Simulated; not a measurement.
Au (fcc), {110} plane, cut in the gap of 1.47 Å, slip along 1/2<110>. One fault in a tilted periodic cell of 10 layers (14.701 Å high, held); atoms relax along the normal alone, which with the held height raises the peaks somewhat. Slip vector 2.940 Å long. k-points: Γ-centred 10×14×3 mesh; occupations: Fermi-Dirac, 0.10 eV; spin polarisation not allowed. No spin-orbit coupling.

Task: Predict the shape of the fault-energy line (peak, inner minima, steepest slope) from PBE.

Result: 
* **highest fault energy on the line**: 318 mJ/m² at 0.50 of the slip
* **inner minima (faults that can rest on this line)**: none on the points computed
* **steepest rise (ideal shear stress of rigid slip, from neighbouring points)**: 3.4 GPa
* **pressure of the held cell at the peak**: 1.69 GPa
(fraction of slip, γ (mJ/m²)): (0.000, 0); (0.083, 32); (0.167, 106); (0.250, 188); (0.333, 257); (0.417, 301); (0.500, 318); (0.583, 307); (0.667, 268); (0.750, 202); (0.833, 119); (0.917, 45)
